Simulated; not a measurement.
Start from Bi$_{2}$Se$_{3}$ in the Bi2Te3 type structure (space group R-3m, No. 166; a = 4.082 Å, c = 27.664 Å (hexagonal axes)).

The change: the layers are restacked (one layer a cell, next layer not shifted, start P-3m1; a/√3 is a third of the long diagonal of a hexagonal layer's cell, and shifts in brackets are in units of the in-plane vectors) and relaxed.

Levels (PAW, earlier PAW set): PBEsol-D3(BJ) (420 eV, without spin-orbit coupling); r2SCAN (500 eV, spin-orbit coupling left out).

The geometry is relaxed with PBEsol-D3(BJ).

| Property | Result |
|---|---|
| PBEsol-D3(BJ) band gap | 0.11 eV |
| PBEsol-D3(BJ) gap character | direct at Γ |
| PBEsol-D3(BJ) width of the top valence band | 1.81 eV |

How does going to r2SCAN change the band gap, gap character and width of the top valence band?

The band gap goes up by 0.36 eV, from 0.11 eV to 0.47 eV; the gap character (in this cell's own zone, which can be folded) stays direct at Γ; the width of the top valence band grows by 0.05 eV (1.81 eV → 1.86 eV).

Single points use the geometry relaxed with PBEsol-D3(BJ). Spin-orbit coupling, missing from the scalar runs, can matter with Bi. No phonon test of stability was made. All final runs are without spin polarisation. Bi2Se3 in its usual stacking is a narrow-gap semiconductor whose band edges at Γ are inverted by spin-orbit coupling, so gaps without that coupling shouldn't be compared with measured ones. Labels are those of the standard path for the cell's own space group.
